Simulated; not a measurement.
**Step by step: energy of configuration A over configuration B**

Subject: the energy of configuration A over configuration B. The value is E(A) − E(B).

A: a supercell of 96 sites of AlN (wurtzite, P6₃mc) with one empty N site amid 4 Al; B on an Al site (3 N at 1.54 Å); B on an Al site (3 N at 1.47–1.57 Å); B on an Al site (3 N at 1.46–1.57 Å); B on an Al site (3 N at 1.47–1.58 Å); N off the lattice sites (1 N at 1.48 Å and 1 B at 1.49 Å and 1 Al at 1.93 Å) and more; the closest two of these centres are 1.5 Å apart, the farthest 8.0 Å; spin state with PBE: run without spin.

B: a supercell of 96 sites of AlN (wurtzite, P6₃mc) with B on an Al site (4 N at 1.55–1.74 Å); B on an Al site (3 N at 1.50–1.57 Å); B on an Al site (3 N at 1.49–1.60 Å); B on an Al site (3 N at 1.54–1.56 Å) and more; the closest two of these centres are 3.1 Å apart, the farthest 7.5 Å; spin state with PBE: run without spin.

Method: PAW, neutral cells at 0 K with nuclei at rest, on structures from PBE. The program runs with its PAW set soft_1. Other levels take these structures. The lattices are those relaxed with PBE, so at other levels the solids can be strained, which adds to the spread. B is relaxed from a start prepared with the learned potential CHGNet, A from a start without such preparation, both on a coarser mesh till forces fall under 0.03 eV/Å. A dispersion term (D3(BJ), or D4 for r2SCAN) was computed beside these levels and is taken off wherever the name lacks it. Space groups of crystals are read within 0.01 Å.

Total energies of the cells in eV, at zero smearing width. They compare only within one column; the weights balance every element.

| cell | atoms | weight | PBE | r2SCAN+D4 |
|---|---|---|---|---|
| A: AlN:5 B_Al + N_i + V_N | 96 | +1 | -42439.55321 | -42638.05875 |
| B: AlN:5 B_Al | 96 | −1 | -42444.71516 | -42643.42904 |

PBE: (-42439.55321) − (-42444.71516) = 5.162 eV.

r2SCAN+D4: (-42638.05875) − (-42643.42904) = 5.370 eV.
